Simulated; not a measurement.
Start of a relaxation of (ZnSe)7/(CdS)7 wurtzite (11-20) superlattice on ZnSe (ZnSe held in this type, which need not be the stable form):

```xyz
56
Lattice="7.0103 0.0000 0.0000 0.0000 6.6466 0.0000 0.0000 0.0000 29.2479" Properties=species:S:1:pos:R:3 pbc="T T T"
Zn     0.0000     0.0000     0.0000
Se     0.0000     2.4991     0.0000
Zn     4.6735     3.3233     0.0000
Se     4.6735     5.8225     0.0000
Zn     3.5051     0.0000     2.0239
Se     3.5051     2.4991     2.0239
Zn     1.1684     3.3233     2.0239
Se     1.1684     5.8225     2.0239
Zn     0.0000     0.0000     4.0477
Se     0.0000     2.4991     4.0477
Zn     4.6735     3.3233     4.0477
Se     4.6735     5.8225     4.0477
Zn     3.5051     0.0000     6.0716
Se     3.5051     2.4991     6.0716
Zn     1.1684     3.3233     6.0716
Se     1.1684     5.8225     6.0716
Zn     0.0000     0.0000     8.0955
Se     0.0000     2.4991     8.0955
Zn     4.6735     3.3233     8.0955
Se     4.6735     5.8225     8.0955
Zn     3.5051     0.0000    10.1194
Se     3.5051     2.4991    10.1194
Zn     1.1684     3.3233    10.1194
Se     1.1684     5.8225    10.1194
Zn     0.0000     0.0000    12.1433
Se     0.0000     2.4991    12.1433
Zn     4.6735     3.3233    12.1433
Se     4.6735     5.8225    12.1433
Cd     3.5051     0.0000    14.2324
S      3.5051     2.4991    14.2324
Cd     1.1684     3.3233    14.2324
S      1.1684     5.8225    14.2324
Cd     0.0000     0.0000    16.3868
S      0.0000     2.4991    16.3868
Cd     4.6735     3.3233    16.3868
S      4.6735     5.8225    16.3868
Cd     3.5051     0.0000    18.5412
S      3.5051     2.4991    18.5412
Cd     1.1684     3.3233    18.5412
S      1.1684     5.8225    18.5412
Cd     0.0000     0.0000    20.6956
S      0.0000     2.4991    20.6956
Cd     4.6735     3.3233    20.6956
S      4.6735     5.8225    20.6956
Cd     3.5051     0.0000    22.8499
S      3.5051     2.4991    22.8499
Cd     1.1684     3.3233    22.8499
S      1.1684     5.8225    22.8499
Cd     0.0000     0.0000    25.0043
S      0.0000     2.4991    25.0043
Cd     4.6735     3.3233    25.0043
S      4.6735     5.8225    25.0043
Cd     3.5051     0.0000    27.1587
S      3.5051     2.4991    27.1587
Cd     1.1684     3.3233    27.1587
S      1.1684     5.8225    27.1587
```

Computed with PBE (plane waves to 420 eV, PAW). Scalar-relativistic, without spin–orbit coupling. Its k-point mesh 4×4×1, Fermi–Dirac width 0.01 eV.

Held fixed: cell quantities a, b, angles; free forces relaxed under 0.02 eV/Å.

Task: What does it relax into, and how much energy is released?

Result: The energy falls by 0.814 eV, and the end has space group Pmc2_1, which the start had and the run cannot lower.

```xyz
56
Lattice="7.0103 0.0000 0.0000 0.0000 6.6466 0.0000 0.0000 0.0000 29.3281" Properties=species:S:1:pos:R:3 pbc="T T T"
Zn     0.0218    -0.0686    -0.0075
Se    -0.0386     2.4067     0.0704
Zn     4.6517     3.2547    -0.0075
Se     4.7122     5.7301     0.0704
Zn     3.5143    -0.0666     2.0626
Se     3.4908     2.4173     2.0258
Zn     1.1593     3.2567     2.0626
Se     1.1828     5.7407     2.0258
Zn     0.0091    -0.0737     4.0543
Se    -0.0091     2.4137     4.0737
Zn     4.6645     3.2496     4.0543
Se     4.6826     5.7371     4.0737
Zn     3.5088    -0.0707     6.0883
Se     3.5010     2.4168     6.0883
Zn     1.1648     3.2527     6.0883
Se     1.1725     5.7401     6.0883
Zn     0.0091    -0.0737     8.1223
Se    -0.0091     2.4137     8.1028
Zn     4.6645     3.2496     8.1223
Se     4.6826     5.7371     8.1028
Zn     3.5143    -0.0666    10.1140
Se     3.4908     2.4173    10.1507
Zn     1.1593     3.2567    10.1140
Se     1.1828     5.7407    10.1507
Zn     0.0218    -0.0686    12.1841
Se    -0.0386     2.4067    12.1061
Zn     4.6517     3.2547    12.1841
Se     4.7122     5.7301    12.1061
Cd     3.4790     0.0506    14.2435
S      3.6228     2.5980    14.1951
Cd     1.1945     3.3739    14.2435
S      1.0508     5.9213    14.1951
Cd    -0.0307     0.0545    16.3883
S      0.1087     2.5968    16.4192
Cd     4.7042     3.3778    16.3883
S      4.5648     5.9201    16.4192
Cd     3.4786     0.0620    18.5886
S      3.6094     2.6037    18.5702
Cd     1.1950     3.3853    18.5886
S      1.0642     5.9270    18.5702
Cd    -0.0179     0.0544    20.7523
S      0.0979     2.5987    20.7523
Cd     4.6914     3.3778    20.7523
S      4.5757     5.9220    20.7523
Cd     3.4786     0.0620    22.9161
S      3.6094     2.6037    22.9345
Cd     1.1950     3.3853    22.9161
S      1.0642     5.9270    22.9345
Cd    -0.0307     0.0545    25.1163
S      0.1087     2.5968    25.0855
Cd     4.7042     3.3778    25.1163
S      4.5648     5.9201    25.0855
Cd     3.4790     0.0506    27.2611
S      3.6228     2.5980    27.3096
Cd     1.1945     3.3739    27.2611
S      1.0508     5.9213    27.3096
```
